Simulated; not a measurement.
Take Ti in the hcp (Mg type) structure (space group P6_3/mmc, No. 194; relaxed with 0.1 eV smearing) as the base.

```xyz
2
Lattice="2.9395 0.0000 0.0000 -1.4697 2.5457 0.0000 0.0000 0.0000 4.6539" Properties=species:S:1:pos:R:3 pbc="T T T"
Ti     0.0000     1.6971     3.4904
Ti     1.4697     0.8486     1.1635
```

Cartesian axes are those of the cell as printed.

Method: PBE/PAW, no SOC, earlier PAW set.

The change: a pure shear with ε_yz = ε_zy = -0.0183; the atoms relax in the strained cell.

Predict the stress tensor and what it implies for the stiffness.

Stress of the strained cell less that of the base (GPa, compression positive):
```
   -0.1     0.0     0.0
    0.0     0.1     1.4
    0.0     1.4     0.1
```

Then −Δσ/γ with γ = 2ε = -0.0366 gives secant stiffness values (nonlinear terms included at this strain): C44 ≈ 39 GPa.

Stability against distortions was not tested. All final runs are without spin polarisation.
